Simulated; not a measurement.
Fault energy of cubic AlAs on sliding a {111} shuffle plane along <112>

Cell of 6 layers at fixed height, atoms free along the normal alone. Materials are held in the type named, stable or not.

These are PBE (plane waves to 420 eV, PAW) values and carry that method's errors. No spin–orbit coupling; PBE gaps are too small against experiment.

| slide (a/6<112>) | γ (mJ/m²) |
|---|---|
| 0.2 | 87 |
| 0.4 | 328 |
| 0.5 | 491 |
| 0.6 | 668 |
| 0.8 | 979 |
| 1.25 | 1024 |
| 1.5 | 1084 |
| 1.75 | 1381 |
